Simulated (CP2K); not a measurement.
A self-consistent single point of B₂Pt₃ (Cm, 5 atoms in the cell) with CP2K.

Method: PBEsol, GPW, DZVP-MOLOPT-SR-GTH basis, GTH-PBE potentials (GTH_POTENTIALS) in CP2K.

```yaml
crystal:
  lattice:
    - [3.16544, 0.00000, 0.00000]
    - [1.57867, 2.74368, 0.00000]
    - [-0.02838, -0.01641, 7.36790]
  atoms:
    - { symbol: B, position: [0.00038, 0.00038, 0.66725] }
    - { symbol: B, position: [0.00035, 0.00035, 0.27967] }
    - { symbol: Pt, position: [0.33261, 0.33261, 0.13869] }
    - { symbol: Pt, position: [0.66682, 0.66682, 0.82567] }
    - { symbol: Pt, position: [0.66883, 0.66883, 0.46373] }
```

Reference input (self-consistent single point, DFT LDA (Pade form), GPW, DZVP-MOLOPT-SR-GTH basis, GTH-PADE potentials (GTH_POTENTIALS)): CUTOFF = 500 Ry; REL_CUTOFF = 40 Ry; SMEAR/METHOD = FERMI_DIRAC; ELECTRONIC_TEMPERATURE = 1160.45 K; KPOINTS/SCHEME = MONKHORST-PACK 9 9 4; GAMMA_CENTERED = T; XC_FUNCTIONAL = PADE; B/BASIS_SET = DZVP-MOLOPT-SR-GTH; B/POTENTIAL = GTH-PADE-q3; Pt/BASIS_SET = DZVP-MOLOPT-SR-GTH; Pt/POTENTIAL = GTH-PADE-q18; METHOD = GPW. This run's input differs from it in these lines:

```diff
@@ -44,3 +44,6 @@
     &XC
-      &XC_FUNCTIONAL PADE
+      &XC_FUNCTIONAL
+        &PBE
+          PARAMETRIZATION PBESOL
+        &END PBE
       &END XC_FUNCTIONAL
@@ -79,3 +82,3 @@
       BASIS_SET DZVP-MOLOPT-SR-GTH
-      POTENTIAL GTH-PADE-q3
+      POTENTIAL GTH-PBE-q3
     &END KIND
@@ -83,3 +86,3 @@
       BASIS_SET DZVP-MOLOPT-SR-GTH
-      POTENTIAL GTH-PADE-q18
+      POTENTIAL GTH-PBE-q18
     &END KIND
```

Log, with long lists cut:

```
 SCF WAVEFUNCTION OPTIMIZATION

  Step     Update method      Time    Convergence         Total energy    Change
     1 NoMix/Diag. 0.30E+00      -     1.29149108      -367.1526249983 -3.67E+02
     2 Broy./Diag. 0.30E+00      -     0.10377937      -371.4586909284 -4.31E+00
     3 Broy./Diag. 0.30E+00      -     0.10624917      -368.4312120858  3.03E+00
     4 Broy./Diag. 0.30E+00      -     0.00604589      -365.9254860414  2.51E+00
     5 Broy./Diag. 0.30E+00      -     0.01049412      -365.8734415551  5.20E-02
     6 Broy./Diag. 0.30E+00      -     0.00265889      -365.9288160526 -5.54E-02
   [... 6 lines left out ...]
    13 Broy./Diag. 0.30E+00      -     0.00001010      -365.9017597098 -9.68E-05
    14 Broy./Diag. 0.30E+00      -     0.00000161      -365.9017257748  3.39E-05
    15 Broy./Diag. 0.30E+00      -     0.00000285      -365.9017048215  2.10E-05
    16 Broy./Diag. 0.30E+00      -     0.00000020      -365.9016973735  7.45E-06
  *** SCF run converged in    16 steps ***

  Overlap energy of the core charge distribution:               0.00000006067798
  Self energy of the core charge distribution:               -560.51115317580923
  Core Hamiltonian energy:                                    125.38578130951200
  Hartree energy:                                             106.10689454848905
  Exchange-correlation energy:                                -36.88168725619430
  Electronic entropic energy:                                  -0.00153285998019
  Fermi energy:                                                 0.47948644222795

  Total energy:                                              -365.90169737352505
  Total energy (extrapolated to T->0):                       -365.90093094353495

   [... lines left out ...]

 STRESS| Analytical stress tensor [bar]
 STRESS|                        x                   y                   z
 STRESS|      x       -7.48263203849E+04   1.37872810938E+02   9.86497547854E+02
 STRESS|      y        1.37872810938E+02  -7.49848859318E+04   5.70525012141E+02
 STRESS|      z        9.86497547854E+02   5.70525012141E+02  -1.01916419663E+05
 STRESS| 1/3 Trace                                            -8.39092086599E+04
```

The run converged in 16 iterations. Against the reference run the pressure goes from -46.62 to -8.39 GPa and the largest force goes from 2.592 to 0.182 eV/Å. Changes this large are not the effect of the functional alone: LDA and PBEsol give similar lattice constants for 5d metals. The potentials change too, and the reference's pairing of GTH-PADE potentials with this basis is the likely cause, so its pressure and forces shouldn't be taken as what LDA gives.

The starting cell comes from a database of computed structures (which also holds hypothetical and non-ambient phases and stackings), without a prior relaxation at this level. Spin polarisation is off. Values carry the incompleteness of an atom-centred basis. The potentials were made for another functional than the one used. With a pressure of about -8 GPa the cell is away from its equilibrium volume at this level.

Cost on one core of a shared machine: roughly 60 s.
